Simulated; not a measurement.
The starting structures come from a database of crystals and need not be the phases stable at ambient conditions.

Given:

```xyz
20
Lattice="5.1539 0.0000 0.0000 2.5766 4.8944 0.0000 -0.0028 -2.7150 8.5046" Properties=species:S:1:pos:R:3 pbc="T T T"
Li     5.1493     3.9133     1.2502
Li     2.5689     2.5544     5.5008
Li     5.1558     0.7955     3.3831
Li     2.5820    -0.5672     7.6303
Nb     5.1537     0.1541     0.0493
Nb     2.5742    -1.2024     4.3016
Nb     2.5753     1.9228     2.1746
Nb     5.1519     0.5641     6.4277
O      1.8963     0.1070     3.1008
O      1.6745     0.9395     0.4899
O      4.1591     0.5819     1.6116
O      6.0558     2.7081     2.6169
O      3.5704     2.3501     3.7369
O      4.4732    -1.2527     7.3522
O      3.2557     3.2314     0.9746
O      4.2491    -0.4193     4.7430
O      1.5813    -0.7756     5.8639
O      3.4774     1.3487     6.8691
O      6.1462     0.9931     7.9892
O      5.8292     1.8725     5.2252
```

Space group of this cell: P1. The cell is taken as given; by r2SCAN its mean pressure is -5.4 GPa.

The numbers are results of r2SCAN (plane waves, PAW), not measurements.

The current runs along the normal of the first two printed vectors; no spin-orbit coupling. Scaled by the factor s: all lengths (ions clamped). The meshes follow the cell: 8×8×4 and 8×6 across at s = 0.98, 8×8×4 and 8×6 across at s = 1.00, 8×6×4 and 8×6 across at s = 1.02.

| s | mean pressure (GPa) | band gap (eV) |
|---|---|---|
| 0.98 | 8.4 | ? |
| 1.00 | -5.4 | 3.84 |
| 1.02 | -15.8 | 3.56 |

Problem. Take the slope of the band gap against ln s from the two given rows, extrapolate to s = 0.98, and say what the run there gives.

Solution. Slope = (3.56 − 3.84) / ln 1.02 = -14.1 eV. The line gives 3.84 + (-14.1) × ln 0.98 = 4.13 eV. The run gives 4.14 eV, so the gap is close to linear in ln s over this range. The small difference that is left is not a reliable measure of curvature, since the gaps are rounded and read on k-meshes that are not the same in all rows.
